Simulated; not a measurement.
Base system: Bi$_{2}$TeO$_{2}$ (space group I4/mmm, No. 139; a = 3.967 Å, c = 12.629 Å; the known layered oxytelluride Bi$_{2}$O$_{2}$Te, with the cell relaxed here).

Method: PBEsol, PAW, 420 eV (without spin-orbit coupling).

Base values:

| Item | Result |
|---|---|
| Volume per atom | 19.87 Å³ |
| c/a ratio | 3.184 |

It is then changed as follows: a hydrostatic pressure of 0.3 GPa.

### Question
Estimate the effect on the volume per atom.

### Answer
The volume per atom drops by 0.076 Å³, from 19.87 Å³ to 19.80 Å³.

### Question
What happens to the c/a ratio?

### Answer
The c/a ratio falls by 0.003 to 3.181.

Load acts through the strain it causes; cell and atoms are relaxed under it. No phonon test of stability was made. The final runs are not spin-polarised.
